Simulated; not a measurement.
Substrate model: Si(100) 2x1 dimer surface, one row of 4 dimers, 5 layers, bottom layer H-capped and fixed, every top atom capped by H; cell 7.7 x 15.3 Å; H removed to leave two bare sites on neighbouring dimers; about 5 Å thick over its heavy atoms, 24 atoms held; the lower dihydride is canted and the layers over it are shifted sideways by a few tenths of an Å, alike in all states. Method: PBE-D3(BJ) (plane waves to 420 eV, PAW). Sampling: 2x1x1 k points. Some slab states, those with an expected open shell, are spin-polarised and the others are not. A thicker slab, a larger cell or a denser mesh can move such energies by a tenth of an eV or more. No zero-point or entropy terms are included. Relaxed states are local minima reached from one prepared geometry each.

One TMA a cell is brought to Si(100)-2x1:H with two bare sites on neighbouring dimers. Relaxed result near the molecule:

```
atom    x (Å)   y (Å)   z (Å)
------  -----  ------  ------
Si(3)   4.104   4.474   7.637
H(28)   4.614   0.632   9.005
H(30)   8.808   4.462   9.004
Si(33)  4.109   8.312   7.645
H(59)   8.821   8.275   8.989
H(60)   8.814  12.120   9.009
H(61)   4.615  12.099   8.999
Al(a0)  4.861   8.536   9.967
C(a1)   4.821   4.435   9.393
H(a2)   4.460   5.289   9.981
H(a3)   5.918   4.471   9.351
H(a4)   4.526   3.512   9.910
C(a5)   6.427   9.643  10.387
H(a6)   6.890  10.090   9.497
H(a7)   6.138  10.462  11.066
H(a8)   7.198   9.053  10.909
C(a9)   3.795   7.706  11.395
H(a10)  3.303   8.498  11.984
H(a11)  3.004   7.043  11.018
H(a12)  4.420   7.135  12.100
```

Q: What is the energy of this relaxed state against the free TMA and the slab before, and how much of it is dispersion?

A: -2.79 eV (negative: bound); the D3 term gives -0.39 eV of it. Bonds to the surface: Si(3)-C(a1) 1.90 Å, Si(33)-Al(a0) 2.45 Å. The Al(a0)-C(a1) bond is broken: CH3 sits on one Si and Al(CH3)2 on the other, so this is the energy of dissociative adsorption, not of an intact molecule's binding.

Here TMA is trimethylaluminium monomer, Al(CH3)3.
